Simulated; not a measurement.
Starting geometry of a relaxation of a model of amorphous silicon nitride (Si₃₀N₄₀), as a machine-learned potential (CHGNet) left it. It is a model cell: composition and starting density were chosen by hand, and all elements were melted together.

```yaml
crystal:
  lattice:
    - [9.26288, 0.00000, 0.00000]
    - [0.00000, 9.26288, 0.00000]
    - [0.00000, 0.00000, 9.26288]
  atoms:
    - { symbol: Si, position: [0.46790, 0.54945, 0.39974] }
    - { symbol: Si, position: [0.24172, 0.82686, 0.06716] }
    - { symbol: Si, position: [0.66525, 0.90209, 0.27554] }
    - { symbol: Si, position: [0.53935, 0.15638, 0.10976] }
    - { symbol: Si, position: [0.66745, 0.10031, 0.56248] }
    - { symbol: Si, position: [0.41887, 0.30926, 0.63684] }
    - { symbol: Si, position: [0.38565, 0.79685, 0.84580] }
    - { symbol: Si, position: [0.84278, 0.11622, 0.08287] }
    - { symbol: Si, position: [0.05860, 0.57021, 0.91019] }
    - { symbol: Si, position: [0.76441, 0.60459, 0.34347] }
    - { symbol: Si, position: [0.98110, 0.38909, 0.15994] }
    - { symbol: Si, position: [0.33941, 0.05994, 0.82399] }
    - { symbol: Si, position: [0.41234, 0.10783, 0.34677] }
    - { symbol: Si, position: [0.93676, 0.87501, 0.05189] }
    - { symbol: Si, position: [0.56820, 0.55951, 0.79586] }
    - { symbol: Si, position: [0.63281, 0.30286, 0.38885] }
    - { symbol: Si, position: [0.09168, 0.07107, 0.25773] }
    - { symbol: Si, position: [0.11064, 0.30547, 0.68828] }
    - { symbol: Si, position: [0.76317, 0.77491, 0.60341] }
    - { symbol: Si, position: [0.87991, 0.04105, 0.76745] }
    - { symbol: Si, position: [0.53310, 0.65589, 0.11072] }
    - { symbol: Si, position: [0.00090, 0.83760, 0.51558] }
    - { symbol: Si, position: [0.24511, 0.59245, 0.64375] }
    - { symbol: Si, position: [0.47631, 0.87344, 0.55599] }
    - { symbol: Si, position: [0.60982, 0.21820, 0.85981] }
    - { symbol: Si, position: [0.20264, 0.34157, 0.37886] }
    - { symbol: Si, position: [0.81399, 0.55832, 0.02825] }
    - { symbol: Si, position: [0.27917, 0.79915, 0.41384] }
    - { symbol: Si, position: [0.95750, 0.17257, 0.50466] }
    - { symbol: Si, position: [0.24551, 0.58119, 0.17744] }
    - { symbol: N, position: [0.09930, 0.93555, 0.13078] }
    - { symbol: N, position: [0.43598, 0.78967, 0.02711] }
    - { symbol: N, position: [0.91674, 0.70624, 0.97172] }
    - { symbol: N, position: [0.24429, 0.17741, 0.30018] }
    - { symbol: N, position: [0.23247, 0.74981, 0.24917] }
    - { symbol: N, position: [0.95297, 0.43286, 0.97824] }
    - { symbol: N, position: [0.45350, 0.14753, 0.94395] }
    - { symbol: N, position: [0.13967, 0.44726, 0.24199] }
    - { symbol: N, position: [0.42454, 0.54087, 0.21633] }
    - { symbol: N, position: [0.07243, 0.31880, 0.50147] }
    - { symbol: N, position: [0.81246, 0.95441, 0.17798] }
    - { symbol: N, position: [0.90051, 0.88536, 0.66703] }
    - { symbol: N, position: [0.90934, 0.01986, 0.94048] }
    - { symbol: N, position: [0.69913, 0.21623, 0.02603] }
    - { symbol: N, position: [0.54929, 0.37126, 0.75868] }
    - { symbol: N, position: [0.70247, 0.10720, 0.74126] }
    - { symbol: N, position: [0.43221, 0.70990, 0.47861] }
    - { symbol: N, position: [0.64964, 0.72038, 0.24563] }
    - { symbol: N, position: [0.97586, 0.17801, 0.69360] }
    - { symbol: N, position: [0.63331, 0.56173, 0.97943] }
    - { symbol: N, position: [0.66597, 0.67035, 0.69893] }
    - { symbol: N, position: [0.51388, 0.26592, 0.25512] }
    - { symbol: N, position: [0.84045, 0.50390, 0.21012] }
    - { symbol: N, position: [0.52347, 0.00688, 0.22430] }
    - { symbol: N, position: [0.38446, 0.62700, 0.76728] }
    - { symbol: N, position: [0.27887, 0.21487, 0.71889] }
    - { symbol: N, position: [0.65457, 0.91887, 0.49196] }
    - { symbol: N, position: [0.23764, 0.91273, 0.88693] }
    - { symbol: N, position: [0.11690, 0.49238, 0.74229] }
    - { symbol: N, position: [0.77849, 0.20000, 0.45059] }
    - { symbol: N, position: [0.64014, 0.48383, 0.42861] }
    - { symbol: N, position: [0.15821, 0.73540, 0.54691] }
    - { symbol: N, position: [0.19571, 0.63719, 0.01021] }
    - { symbol: N, position: [0.51234, 0.19886, 0.51475] }
    - { symbol: N, position: [0.86567, 0.71295, 0.45724] }
    - { symbol: N, position: [0.35022, 0.96459, 0.45350] }
    - { symbol: N, position: [0.33501, 0.44244, 0.51070] }
    - { symbol: N, position: [0.97095, 0.20501, 0.18710] }
    - { symbol: N, position: [0.45390, 0.92917, 0.72943] }
    - { symbol: N, position: [0.02082, 0.00850, 0.42566] }
```

Computed with PBE, scalar-relativistic without spin-orbit coupling (plane waves to 420 eV, PAW). Sampling: the zone centre alone; Fermi-Dirac width 0.02 eV; no spin polarisation. The cell may change its volume, not its shape.

Cut-offs for bonds: Si-Si 2.60 Å, Si-N 2.36 Å, N-N 1.70 Å. Two cations that share two anions don't count as bonded, nor two that share one unless they lie closer than Si-Si 2.38 Å.

**Question.** What does the relaxation do?

**Answer.** The energy falls by 6 meV/atom in 8 steps, and the largest force component goes from 0.71 to 0.026 eV/Å. The run converged. The volume changes by +1.6 %, to 807.7 Å³ (the energy change holds a step of up to some meV/atom where a fresh plane-wave basis is taken at the new cell). Stress components of up to 4.6 GPa stay. Mean coordination at one set of cut-offs (metal atoms count anions alone where O, N, F or Cl are present): Si 4.07 to 4.10, N 3.05 to 3.08. A later run seeded with moments lost them.

**Question.** Which 6 atoms move most, and how (Å, apart from the cell's own change and a common shift)?

**Answer.** 
```json
[
 {"atom": "N47", "dx": "-0.11", "dy": "-0.11", "dz": "0.15"},
 {"atom": "N67", "dx": "0.02", "dy": "-0.09", "dz": "-0.08"},
 {"atom": "Si23", "dx": "0.07", "dy": "0.09", "dz": "-0.02"},
 {"atom": "N66", "dx": "0.07", "dy": "-0.06", "dz": "-0.01"},
 {"atom": "Si7", "dx": "0.07", "dy": "0.05", "dz": "0.04"},
 {"atom": "N41", "dx": "-0.06", "dy": "-0.02", "dz": "-0.07"}
]
```
